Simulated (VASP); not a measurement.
## Mg2Ge: transverse stress against strain

Mg2Ge (antifluorite, Fm-3m, 21.395 Å³/atom and stress up to 0.05 GPa in the relaxed cell, cube axes along x, y and z) under an equal strain ε along x and y, with z held. PBEsol in VASP (plane waves, PAW), 480 eV, 8×8×8 Γ-centred mesh, Gaussian smearing 0.05 eV; ions are relaxed, or left where forces stay under 0.02 eV/Å, within the symmetry of each cell. Stress is positive for a compressed cell.

Here s stands for strain and y for stress zz.

```csv
strain (%),stress zz (GPa)
-3.00,?
-1.50,0.83
-1.00,0.56
-0.50,0.30
0.00,0.05
0.50,-0.19
1.00,-0.40
1.50,-0.61
```

Using a straight line, estimate the missing y at s = -3.00 from the other rows, showing the fit.

Means: s 0, y 0.077. About the means, the sum of products is -3.3650 and the sum of squares of s is 7.0000; the slope is their ratio. Least squares gives y = 0.077 - 0.4807·s. Residuals (row less fit): 0.032, 0.002, -0.017, -0.027, -0.027, 0.004, 0.034; standard error 0.028 (degrees of freedom: 5). The slope gives the elastic constant 2C12 = 48 ± 1 GPa (± standard error of the fit, which holds the terms cut off). At the withheld row, y = 0.077 - 0.4807 × (-3.0) = 1.519 GPa. The calculation gives 1.76 GPa, 0.241 GPa above the prediction (10.2 % of the range of y in the table). The row lies outside the fitted rows, so this is an extrapolation. From the scatter of the fitted rows alone, a prediction at this place has a standard error of 0.044 GPa, so the miss is 5.5 times that.

A polynomial of degree 2 through the 12 other runs of the series gives 1.75 there, so most of the miss is curvature that the fit leaves out. This level leaves no gap over 0.05 eV at strain -3.00, -1.50, -1.00, 1.00, 1.50 %. Rows are the converged runs of the series near zero and its far end, less any whose ions stayed unrelaxed beside relaxed ones; series whose fitted rows scatter by over a few per cent of the range, as at a crossing or softening among them, aren't shown in this form. Most that stay on the fit to the last digits aren't either.
